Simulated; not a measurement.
Crystal: HfSiO₄ (I4_1/amd, hafnon, the zircon-type ambient phase, 12 atoms a cell, 10.7 Å³ an atom, 2 GPa in r2SCAN and 8.5 GPa in PBE); both levels run on this one cell.

Complex bands along the normal of (110) by the program (plane waves, PAW, no spin-orbit coupling). r2SCAN gives a gap of 6.09 eV and a slowest mid-gap decay of 0.462 1/Å.

### Question
What does PBE give on the same cell, and what does that do to the current through 2 nm?

### Answer
Gap 5.51 eV, κ = 0.439 1/Å. The mid-gap transmission through 2 nm changes by exp(2 × 20 × (0.462 − 0.439)) = a factor of 2.5 against r2SCAN.

The program is a code for electronic structure.
